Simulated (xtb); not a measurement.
xtb 6.7.1, GFN2-xTB: Pd(Cl)(Me)(dadMe) (C[N]1=CC=[N](C)->[Pd]<-1([CH3])[Cl]), 20 atoms. The geometry is a generated start, not checked to be a minimum at this level.

| Quantity | Result |
|---|---|
| method | GFN2-xTB |
| --acc | 1 (default) |
| --etemp (K) | 300 (default) |
| detailed input (--input) | none: ANC optimiser, Lindh (1995) Hessian, microcycle=20, maxdispl=1.0, hlow=0.01 (default) |
| basis functions | 59 |
| valence electrons | 58 |

```xyz
20

Pd    -0.5627     0.8721     0.0606
Cl    -2.5539     1.7426     0.2071
C      0.2453     2.7673     0.1136
H      1.0122     2.8875    -0.6636
H      0.7022     2.9279     1.1019
H     -0.5194     3.5350    -0.0364
C     -2.6122    -1.7408    -0.0579
N     -1.2898    -1.1986    -0.0393
C     -0.2623    -1.9680    -0.1213
C      1.0353    -1.3778    -0.0981
N      1.1592    -0.0872    -0.0305
C      2.4901     0.4561     0.0123
H     -3.1573    -1.3103    -0.9024
H     -2.6116    -2.8358    -0.1321
H     -3.1342    -1.4264     0.8497
H     -0.3549    -3.0544    -0.2014
H      1.9143    -2.0236    -0.1315
H      3.2478    -0.3351     0.0172
H      2.6009     1.0704     0.9081
H      2.6509     1.0990    -0.8560
```

Charge 0 and multiplicity 1 are set for this test and not shown to be the ground state.

The structure is relaxed from this start with --opt LEVEL for the levels crude, sloppy, loose, lax, normal, tight, vtight, extreme, once each. Up to the end of the extreme run atoms move by at most 0.23 Å along an axis.

Task: Choose the cheapest level whose final energy lies within 1 meV of that of extreme.

Result: normal: 9 cycles against 31, ending 0.40 meV above.

```tsv
level	cycles	energy above the extreme run (meV)	gradient norm (eV/Å)
crude	1	2.8	0.10
sloppy	1	2.8	0.10
loose	1	2.8	0.10
lax	1	2.8	0.10
normal	9	0.40	0.029
tight	16	0.041	0.017
vtight	22	0.015	0.0062
extreme	31	—	0.0022
```
